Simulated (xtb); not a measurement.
xtb 6.7.1, GFN2-xTB: Sn(HMDS)2 (C[Si](C)(C)[N]([Sn][N]([Si](C)(C)C)[Si](C)(C)C)[Si](C)(C)C), 55 atoms. The geometry is a generated start, not checked to be a minimum at this level.

| Item | Result |
|---|---|
| method | GFN2-xTB |
| --acc | 1 (default) |
| --etemp (K) | 300 (default) |
| detailed input (--input) | none: ANC optimiser, Lindh (1995) Hessian, microcycle=20, maxdispl=1.0, hlow=0.01 (default) |
| basis functions | 142 |
| valence electrons | 114 |

The structure is relaxed from this start with --opt LEVEL for the levels crude, sloppy, loose, lax, normal, tight, vtight, extreme, once each. Up to the end of the extreme run atoms move by at most 2.3 Å along an axis.

### Question
What is the loosest level that ends within 20 meV of the extreme run, and how many cycles does it take?

### Answer
normal: 146 cycles against 168, ending 0.46 meV above.

| level | cycles | energy above the extreme run (meV) | gradient norm (eV/Å) |
|---|---|---|---|
| crude | 1 | 190 | 0.14 |
| sloppy | 1 | 190 | 0.14 |
| loose | 1 | 190 | 0.14 |
| lax | 4 | 180 | 0.12 |
| normal | 146 | 0.46 | 0.033 |
| tight | 152 | 0.16 | 0.0078 |
| vtight | 167 | under 0.01 | 0.0058 |
| extreme | 168 | — | 0.0058 |
